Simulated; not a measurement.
C (Imma), PBE, rigid bands: Condition of this run: biaxial stress in (110) of -22 GPa (compression positive) (the target of the relaxation). band gap 3.91 eV, N_c = 3.75e19 cm⁻³ and N_v = 1.20e19 cm⁻³ at 300 K, conductivity masses along y (a = (-0.02, 1.79, 1.81) Å; b = (1.79, -0.02, 1.81) Å; c = (1.77, 1.77, 0.00) Å) of 0.499 mₑ (electrons) and 0.474 mₑ (holes). Take k_BT = 0.02585 eV.

Problem. What thermal injection velocity √(2k_BT/πm) limits a ballistic channel along the direction named?

Solution. 7.62e6 cm/s for electrons and 7.81e6 cm/s for holes, a ratio of √(m_h/m_e) = 0.975, for dilute carriers.

Problem. A film of it is 8 nm thick, with its normal along the direction named. Estimate the confinement energies in an infinite well.

Solution. ħ²π²/(2m t²) = 0.376 eV·nm²/(m/mₑ × t²) gives 11.8 meV for electrons and 12.4 meV for holes, so the gap would widen to about 3.93 eV. Finite barriers and nonparabolic bands lower this, and with several valleys or bands the heaviest mass along the normal sets the lowest level, not this average.

Problem. Find the intrinsic carrier density and the intrinsic Fermi level.

Solution. n_i = √(N_c N_v) exp(−E_g/2k_BT) = 2.12e19 × exp(−75.62) = 3.0e-14 cm⁻³. The level lies (k_BT/2) ln(N_v/N_c) = -15 meV from mid-gap (positive towards the conduction band). Each 0.1 eV added to the gap lowers n_i by a factor of 6.9.

Rigid, parabolic bands with the computed gap; masses take one relaxation time for all states. Spin-orbit coupling is left out. Geometry: cell and atoms relaxed with PBEsol.
